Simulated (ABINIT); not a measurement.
# A self-consistent single point of Re (P6_3/mmc, 4 atoms in the cell) with ABINIT

Level of theory: PBE, norm-conserving pseudopotentials (PseudoDojo nc-sr-05 PBE standard) (plane waves; ABINIT).

This input was run:

```
# Re, PseudoDojo nc-sr-05 PBE standard
pp_dirpath "./"
pseudos "Re.upf"
acell 2.7683262067 2.7683262067 8.9451070000 Angstrom
rprim
         1.0000000000   -0.0000000173    0.0000000000
        -0.4999999850    0.8660254124    0.0000000000
         0.0000000000    0.0000000000    1.0000000000
natom 4
ntypat 1
znucl 75
typat 1 1 1 1
xcart
         0.0000000000    0.0000000000    0.0000000000
         0.0000000000    0.0000000000    8.4519011927
         0.0000000523    3.0203377011    4.2259505964
         2.6156892033    1.5101688052   12.6778517891
ecut 36 Ha
occopt 3
tsmear 0.00183747
nband 39
kptopt 1
ngkpt 11 11 3
nshiftk 1
shiftk 0 0 0
nstep 60
tolvrs 1.0e-11
prtwf 0
prtden 0
enunit 2
```

Output, abridged:

```
 Symmetries : space group P6_3/m m c (#194); Bravais hP (primitive hexag.)

 -outvars: echo values of preprocessed input variables --------
            acell      5.2313783772E+00  5.2313783772E+00  1.6903802459E+01 Bohr
             ecut      3.60000000E+01 Hartree
           enunit           2
              ixc     -101130
         kptrlatt       11    0    0      0   11    0      0    0    3
          kptrlen      5.07114074E+01
            natom           4
            nband          39
            ngfft          30      30      96
             nkpt          32
            nstep          60
             nsym          24
           ntypat           1
           occopt           3
            rprim      1.0000000000E+00 -1.7300000000E-08  0.0000000000E+00
                      -4.9999998500E-01  8.6602541240E-01  0.0000000000E+00
                       0.0000000000E+00  0.0000000000E+00  1.0000000000E+00
          spgroup         194
           tolvrs      1.00000000E-11
           tsmear      1.83747000E-03 Hartree
            typat      1  1  1  1
             xred      0.0000000000E+00  0.0000000000E+00 -1.0938114997E-09
                       0.0000000000E+00  0.0000000000E+00  4.9999999891E-01
                       3.3333333333E-01  6.6666666667E-01  2.4999999891E-01
                       6.6666666667E-01  3.3333333333E-01  7.4999999891E-01
            znucl       75.00000

== DATASET  1 ==================================================================

 Real(R)+Recip(G) space primitive vectors, cartesian coordinates (Bohr,Bohr^-1):
 R(1)=  5.2313784 -0.0000001  0.0000000  G(1)=  0.1911542  0.1103629  0.0000000
 R(2)= -2.6156891  4.5305066  0.0000000  G(2)=  0.0000000  0.2207259  0.0000000
 R(3)=  0.0000000  0.0000000 16.9038025  G(3)=  0.0000000  0.0000000  0.0591583
 Unit cell volume ucvol=  4.0063354E+02 bohr^3
 Angles (23,13,12)=  9.00000000E+01  9.00000000E+01  1.20000000E+02 degrees

 getcut: wavevector=  0.0000  0.0000  0.0000  ngfft=  30  30  96
         ecut(hartree)=     36.000   => boxcut(ratio)=   2.10267

12 -101130 3 -1 1378                          pspcod,pspxc,lmax,lloc,mmax
     nproj     2     2     2     2

   6.51021688E+03                                ecore*ucvol(ha*bohr**3)

_setup2: Arith. and geom. avg. npw (full set) are    4133.915    4133.887

--- !BeginCycle
solver: {iscf: 7, nstep: 60, nline: 4, wfoptalg: 0, }
tolerances: {tolvrs: 1.00E-11, }
...

     iter   Etot(hartree)      deltaE(h)  residm     vres2
 ETOT  1  -346.99356926469    -3.470E+02 2.386E-01 9.443E+01
 ETOT  2  -347.17175876321    -1.782E-01 9.484E-02 1.983E+01
 ETOT  3  -347.17409753790    -2.339E-03 9.321E-03 1.844E+01
 ETOT  4  -347.17609254800    -1.995E-03 1.149E-02 6.577E-01
 ETOT  5  -347.17616610521    -7.356E-05 6.121E-03 8.137E-05
 ETOT  6  -347.17616612448    -1.927E-08 1.382E-03 9.004E-06
 ETOT  7  -347.17616612592    -1.437E-09 5.581E-04 5.137E-07
 ETOT  8  -347.17616612600    -7.918E-11 6.110E-04 8.399E-10
 ETOT  9  -347.17616612600     2.217E-12 2.227E-04 5.478E-12

 At SCF step    9       vres2   =  5.48E-12 < tolvrs=  1.00E-11 =>converged.

 Cartesian components of stress tensor (hartree/bohr^3)
  sigma(1 1)= -7.31068930E-05  sigma(3 2)=  0.00000000E+00
  sigma(2 2)= -7.31068898E-05  sigma(3 1)=  0.00000000E+00
  sigma(3 3)= -9.03943865E-05  sigma(2 1)= -8.30309542E-13

 ----iterations are completed or convergence reached----

 reduced coordinates (array xred) for    4 atoms
       0.000000000000      0.000000000000     -0.000000001094
       0.000000000000      0.000000000000      0.499999998906
       0.333333333333      0.666666666667      0.249999998906
       0.666666666667      0.333333333333      0.749999998906
 cartesian forces (eV/Angstrom) at end:
    1     -0.00000000000000    -0.00000000000000    -0.00000000000000
    2     -0.00000000000000    -0.00000000000000    -0.00000000000000
    3     -0.00000000000000     0.00000000000000    -0.00000000000000
    4      0.00000000000000    -0.00000000000000    -0.00000000000000
 frms,max,avg= 4.5843010E-27 9.2636159E-27   0.000E+00  0.000E+00  0.000E+00 e/A
 length scales=  5.231378377153  5.231378377153 16.903802459358 bohr
              =  2.768326206700  2.768326206700  8.945107000000 angstroms
 Fermi (or HOMO) energy (hartree) =   0.61148   Average Vxc (hartree)=  -0.53706
 Eigenvalues (hartree) for nkpt=  32  k points:
 kpt#   1, nband= 39, wtk=  0.00275, kpt=  0.0000  0.0000  0.0000 (reduced coord)
  -2.32769   -2.32609   -2.32481   -2.32319   -0.94757   -0.92769   -0.92434   -0.90952
  -0.90952   -0.90657   -0.90657   -0.90629   -0.90629   -0.90328   -0.90328   -0.90299
   0.24775    0.33257    0.33527    0.36786    0.51905    0.52234    0.54196    0.54196
   0.54299    0.54299    0.55247    0.56750    0.56750    0.57153    0.57153    0.62909
   0.63539    0.63539    0.66688    0.66688    0.70363    0.70363    0.74919
      occupation numbers for kpt#   1
   2.00000    2.00000    2.00000    2.00000    2.00000    2.00000    2.00000    2.00000
   2.00000    2.00000    2.00000    2.00000    2.00000    2.00000    2.00000    2.00000
   2.00000    2.00000    2.00000    2.00000    2.00000    2.00000    2.00000    2.00000
   2.00000    2.00000    2.00000    2.00000    2.00000    2.00000    2.00000    0.00014
   0.00000    0.00000    0.00000    0.00000    0.00000    0.00000    0.00000
 prteigrs : prtvol=0 or 1, do not print more k-points.

 Fermi (or HOMO) energy (eV) =  16.63925   Average Vxc (eV)= -14.61420
 Eigenvalues (   eV  ) for nkpt=  32  k points:
 kpt#   1, nband= 39, wtk=  0.00275, kpt=  0.0000  0.0000  0.0000 (reduced coord)
 -63.33972  -63.29609  -63.26128  -63.21714  -25.78459  -25.24363  -25.15252  -24.74939
 -24.74939  -24.66892  -24.66892  -24.66131  -24.66131  -24.57962  -24.57962  -24.57162
   6.74153    9.04979    9.12314   10.00992   14.12403   14.21370   14.74745   14.74745
  14.77559   14.77559   15.03334   15.44233   15.44233   15.55219   15.55219   17.11838
  17.28986   17.28986   18.14666   18.14666   19.14678   19.14679   20.38644
 prteigrs : prtvol=0 or 1, do not print more k-points.

--- !EnergyTerms
comment             : Components of total free energy in Hartree
kinetic             :  9.50725011637237E+01
hartree             :  3.82109913350037E+01
xc                  : -6.92556102046245E+01
Ewald energy        : -2.79859398899681E+02
psp_core            :  1.62498048664414E+01
local_psp           : -1.62881905889847E+02
non_local_psp       :  1.52883491483679E+01
internal            : -3.47175268480615E+02
'-kT*entropy'       : -8.97645382057415E-04
total_energy        : -3.47176166125997E+02
total_energy_eV     : -9.44714392349764E+03
band_energy         : -2.69522291078137E+01
...

-Cartesian components of stress tensor (GPa)         [Pressure=  2.3204E+00 GPa]
- sigma(1 1)= -2.15087869E+00  sigma(3 2)=  0.00000000E+00
- sigma(2 2)= -2.15087859E+00  sigma(3 1)=  0.00000000E+00
- sigma(3 3)= -2.65949422E+00  sigma(2 1)= -2.44285460E-08

 Calculation completed.
```

The run converged in 9 iterations.

The starting cell comes from a database of computed structures (which also holds hypothetical and non-ambient phases and stackings), without a prior relaxation at this level. Its lattice was rescaled by a random factor within 2.5 % of one. The four layers are stacked ABAC (double hcp), a hypothetical stacking for rhenium, whose ambient phase is hcp (ABAB, two atoms in the cell) with the same space group. Spin polarisation is off.

Cost on one core of a shared machine: roughly 2 min.
